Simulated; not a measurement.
## PBE against r2SCAN: GeO2, Zn on a Ge site

The parent structure is a 12-atom supercell of GeO2 in the rutile structure (space group P4_2/mnm, No. 136; a = 4.488 Å, c = 2.905 Å) at its relaxed geometry.

(Cell as relaxed with PBE.)

Levels (PAW): PBE (420 eV, scalar-relativistic without spin-orbit coupling); r2SCAN (500 eV, spin-orbit coupling left out).

Each level relaxes its own structure.

The change: a neutral Zn on a Ge site, atoms relaxed at fixed cell, starting from a slightly rattled geometry.

```csv
quantity,PBE,r2SCAN
pressure,7.4 GPa,8.2 GPa
largest displacement of a host atom from its site in the perfect cell,0.08 Å,0.07 Å
```

PBE's pressure lies 0.8 GPa below r2SCAN's. Neither level is exact; r2SCAN is the comparison here, not a measurement.

The magnetic state is the one reached from the starting moments; the real material's order can differ, and small cells can't hold many antiferromagnetic ones. The cell is small, so the values are those of an ordered compound at a high defect concentration; dilute-limit values will differ. A case with no gap was solved on a k-mesh chosen for an insulator, which is coarse for it.
